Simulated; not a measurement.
Start from PtSe2 in the CdI2 type structure (space group P-3m1, No. 164; a = 3.7391 Å, c = 4.6295 Å; layered).

The values are results of PBEsol-D3(BJ) (plane waves to 420 eV, PAW, no spin-orbit coupling), not measurements.

One change was made to it. Results:

The c/a ratio shrinks by 0.005, from 1.238 to 1.233; the lattice parameter a decreases by 0.46 pm, from 373.9 pm to 373.5 pm.

Problem. What was done to the base?
A) pressure 0.7 GPa
B) pressure 10 GPa
C) pressure −1 GPa

Solution. A, pressure 0.7 GPa. For comparison, the lattice parameter a in the other runs: pressure 10 GPa gives 368.5 pm; pressure −1 GPa gives 374.6 pm.

Load acts through the strain it causes; cell and atoms are relaxed under it. Whether these cells are dynamically stable was not tested. No other phases were tried under pressure. All final runs are without spin polarisation.

The program is a first-principles code.
